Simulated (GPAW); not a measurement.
**A self-consistent single point of Hf2HC (R-3m, 4 atoms in the cell) with GPAW**

Method: PBEsol, GPAW PAW datasets PBEsol (made by gpaw-setup) (plane waves; GPAW).

The input file:

```python
from ase import Atoms
from ase.units import GPa
from gpaw import GPAW, PW

atoms = Atoms(['Hf', 'Hf', 'H', 'C'],
              cell=[[1.679710, 0.969781, 5.285606],
                    [-1.679710, 0.969781, 5.285606],
                    [0.000000, -1.939562, 5.285606]],
              scaled_positions=[[0.755447, 0.755447, 0.755447],
                                [0.244553, 0.244553, 0.244553],
                                [0.000000, 0.000000, 0.000000],
                                [0.500000, 0.500000, 0.500000]],
              pbc=True)

calc = GPAW(mode=PW(950),
            xc='PBEsol',
            kpts=(11, 11, 11),
            occupations={'name': 'methfessel-paxton', 'width': 0.272, 'order': 0},
            nbands=-8,
            convergence={'density': 1e-05},
            symmetry={'symmorphic': False, 'tolerance': 0.0005},
            maxiter=100,
            txt='-')

atoms.calc = calc

energy = atoms.get_potential_energy()
print('Energy (eV):', round(energy, 6))
forces = atoms.get_forces()
print('Forces (eV/Ang):')
print(forces.round(5))
stress = atoms.get_stress()
print('Stress (GPa, Voigt):', (stress / GPa).round(4))
```

Log, with long lists cut:

```
Input parameters:
  convergence: {density: 1e-05}
  kpts: [11 11 11]
  maxiter: 100
  mode: {ecut: 950.0,
         name: pw}
  nbands: -8
  occupations: {name: methfessel-paxton,
                order: 0,
                width: 0.272}
  symmetry: {symmorphic: False,
             tolerance: 0.0005}
  xc: PBEsol

species:
  Hf:
    name: Hafnium
    Z: 72.0
    valence: 12
    core: 60
    charge: 0.0
    file: Hf.PBEsol.gz

    # Using partial waves for Hf as LCAO basis

  H:
    name: Hydrogen
    Z: 1.0
    valence: 1
    core: 0
    charge: 0.0
    file: H.PBEsol.gz

    # Using partial waves for H as LCAO basis

  C:
    name: Carbon
    Z: 6.0
    valence: 4
    core: 2
    charge: 0.0
    file: C.PBEsol.gz

    # Using partial waves for C as LCAO basis

Reference energy: -820559.957013  # eV

Spin-paired calculation

Convergence criteria:
 Maximum [total energy] change in last 3 cyles: 0.0005 eV / valence electron
 Maximum integral of absolute [dens]ity change: 1e-05 electrons / valence electron
 Maximum integral of absolute [eigenst]ate change: 4e-08 eV^2 / valence electron
 Maximum number of scf [iter]ations: 100

Symmetries present (total): 12
Symmetries with fractional translations: 0
1331 k-points: 11 x 11 x 11 Monkhorst-Pack grid
146 k-points in the irreducible part of the Brillouin zone
       k-points in crystal coordinates                weights
   0:     0.00000000    0.00000000    0.00000000          1/1331
   1:     0.09090909    0.00000000   -0.09090909          6/1331
   2:     0.09090909    0.00000000    0.00000000          6/1331
   [... 7 lines left out ...]
          ...
 145:     0.45454545    0.45454545    0.45454545          2/1331

Wave functions: Plane wave expansion
  Cutoff energy: 950.000 eV
  Number of coefficients (min, max): 3412, 3477
  Pulay-stress correction: 0.000000 eV/Ang^3 (de/decut=0.000000)

Occupation numbers: Methfessel-Paxton:
  width: 0.2720  # eV
  order: 0

Eigensolver

Densities:
  Coarse grid: 42*42*42 grid
  Fine grid: 84*84*84 grid
  Total Charge: 0.000000

Density mixing:
  Method: separate
  Backend: pulay
  Linear mixing parameter: 0.05
  old densities: 5
  Damping of long wavelength oscillations: 50

Hamiltonian:
  XC and Coulomb potentials evaluated on a 84*84*84 grid
  External potential:
    NoExternalPotential

XC parameters: PBEsol with 2 nearest neighbor stencil

Number of atoms: 4
Number of atomic orbitals: 31
Number of bands in calculation: 22
Number of valence electrons: 29
Bands to converge: occupied

Density initialized from atomic densities
  22 bands from LCAO basis set

Atomic positions and initial magnetic moments

Positions:
   0 Hf     0.000000    0.000000   11.978986    ( 0.0000,  0.0000,  0.0000)
   1 Hf    -0.000000   -0.000000    3.877832    ( 0.0000,  0.0000,  0.0000)
   2 H      0.000000    0.000000    0.000000    ( 0.0000,  0.0000,  0.0000)
   3 C      0.000000    0.000000    7.928409    ( 0.0000,  0.0000,  0.0000)

Unit cell:
           periodic     x           y           z      points  spacing
  1. axis:    yes    1.679710    0.969781    5.285606    42     0.0681
  2. axis:    yes   -1.679710    0.969781    5.285606    42     0.0681
  3. axis:    yes    0.000000   -1.939562    5.285606    42     0.0681

  Lengths:   5.630234   5.630234   5.630234
  Angles:   34.715556  34.715556  34.715557

Effective grid spacing dv^(1/3) = 0.0887

     iter     time        total  log10-change:
                         energy   eigst   dens
iter:   1 --:--:--   -34.595892
iter:   2 --:--:--   -33.731753   -1.10  -1.01
iter:   3 --:--:--   -31.972688   -0.08  -1.06
iter:   4 --:--:--   -31.969567   -1.28  -1.42
iter:   5 --:--:--   -32.056770   -1.42  -1.49
iter:   6 --:--:--   -31.968362   -1.39  -1.66
iter:   7 --:--:--   -31.951934   -1.98  -1.93
iter:   8 --:--:--   -31.956122   -2.85  -2.20
iter:   9 --:--:--   -31.957819c  -3.22  -2.55
iter:  10 --:--:--   -31.954284c  -2.93  -2.61
iter:  11 --:--:--   -31.954182c  -4.16  -3.15
iter:  12 --:--:--   -31.954200c  -4.54  -3.28
iter:  13 --:--:--   -31.954165c  -5.73  -3.33
iter:  14 --:--:--   -31.954154c  -5.29  -3.39
iter:  15 --:--:--   -31.954183c  -5.06  -3.45
iter:  16 --:--:--   -31.954149c  -5.11  -3.62
iter:  17 --:--:--   -31.954149c  -5.63  -4.34
iter:  18 --:--:--   -31.954150c  -6.58  -4.20
iter:  19 --:--:--   -31.954149c  -7.61c -4.63
iter:  20 --:--:--   -31.954148c  -6.94  -4.67
iter:  21 --:--:--   -31.954148c  -7.23  -5.08c
iter:  22 --:--:--   -31.954149c  -7.80c -5.17c

Converged after 22 iterations.

Dipole moment: (-0.000000, -0.000000, 0.000000) |e|*Ang

Energy contributions relative to reference atoms: (reference = -820559.957013)

Kinetic:        +14.241518
Potential:      -16.999505
External:        +0.000000
XC:             -28.259335
Entropy (-ST):   -0.076086
Local:           -0.898784
SIC:             +0.000000
--------------------------
Free energy:    -31.992191
Extrapolated:   -31.954149

Showing only first 2 kpts
 Kpt  Band  Eigenvalues  Occupancy
  0    12      7.01000    2.00000
  0    13     10.66953    0.00013
  0    14     10.66953    0.00013
  0    15     11.37577    0.00000

  1    12      7.13248    2.00000
  1    13     10.04079    0.57906
  1    14     10.67581    0.00012
  1    15     11.49797    0.00000

Fermi level: 9.93409

No gap
No difference between direct/indirect transitions
Energy (eV): -31.954149

Forces in eV/Ang:
  0 Hf    0.00000    0.00000    0.49903
  1 Hf    0.00000    0.00000   -0.49903
  2 H     0.00000    0.00000    0.00000
  3 C     0.00000    0.00000    0.00000

Stress tensor:
     0.079053     0.000000     0.000000
     0.000000     0.079053    -0.000000
     0.000000    -0.000000     0.071312
Stress (GPa, Voigt): [12.6656 12.6656 11.4255 -0.      0.      0.    ]
```

The run converged in 22 iterations. GPAW prints stress with tension positive.

The starting cell comes from a database of computed structures (which also holds hypothetical and non-ambient phases and stackings), without a prior relaxation at this level. Its lattice was rescaled by a random factor within 2.5 % of one. Spin-orbit coupling is off.

Cost on one core of a shared machine: roughly 9 min.
